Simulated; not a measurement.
Take Pb in the fcc (Cu type) structure (space group Fm-3m, No. 225; relaxed with 0.1 eV smearing) as the base.

```
Pb
1.0
    0.00000     2.52000     2.52000
    2.52000     0.00000     2.52000
    2.52000     2.52000     0.00000
Pb
1
Direct
  0.00000   0.00000   0.00000
```

Cartesian axes are those of the cell as printed.

The values are results of plane-wave PAW DFT at the PBE level (unnamed code 420 eV), no spin-orbit coupling, not measurements.

One thing is altered: uniaxial strain ε_zz = −1.50 %, all other strain components held at zero; the atoms relax in the strained cell.

**Question.** Predict the stress tensor and what it implies for the stiffness.

**Answer.** Stress of the strained cell less that of the base (GPa, compression positive):
```
    0.6     0.0     0.0
    0.0     0.6     0.0
    0.0     0.0     0.7
```

Then −Δσ_ii/ε with ε = -0.0150 gives secant stiffness values (nonlinear terms included at this strain): C33 ≈ 50 GPa, C13 ≈ 37 GPa and C23 ≈ 37 GPa.

No phonon test of stability was made.
